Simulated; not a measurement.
# PbTiO3: pressure series

Base system: PbTiO3 in the cubic perovskite structure (space group Pm-3m, No. 221).

```
PbTiO3
1.0
    3.91931     0.00000     0.00000
    0.00000     3.91931     0.00000
    0.00000     0.00000     3.91931
Pb Ti O
1 1 3
Direct
  0.00000   0.00000   0.00000
  0.50000   0.50000   0.50000
  0.00000   0.50000   0.50000
  0.50000   0.50000   0.00000
  0.50000   0.00000   0.50000
```

Cell and atoms are relaxed at each pressure.

Calculations: DFT with PBEsol, PAW potentials and a 420 eV plane-wave cutoff, without spin-orbit coupling.

```csv
variant,lattice parameter a,band gap
base,3.919 Å,1.57 eV
pressure −2 GPa,3.933 Å,1.59 eV
pressure −1 GPa,3.926 Å,1.58 eV
pressure 0.9 GPa,3.913 Å,1.56 eV
pressure 2.1 GPa,3.905 Å,1.55 eV
pressure 4.5 GPa,3.890 Å,1.54 eV
pressure 9 GPa,3.864 Å,1.50 eV
pressure 15 GPa,___,___
pressure 22.5 GPa,3.796 Å,1.38 eV
pressure 30 GPa,3.765 Å,1.31 eV
```

Task: Some entries are withheld; estimate them.

Result: 
- pressure 15 GPa, lattice parameter a: 3.832 Å
- pressure 15 GPa, band gap: 1.45 eV

With Pb present, leaving out spin-orbit coupling can change the band edges. Load acts through the strain it causes; cell and atoms are relaxed under it. No phonon test of stability was made. Competing high-pressure phases were not computed. The final runs are not spin-polarised. Many cubic perovskites are stable only at high temperature; tilts and polar distortions were not tested. This is not the structure that PbTiO3 has at room temperature and ambient pressure.
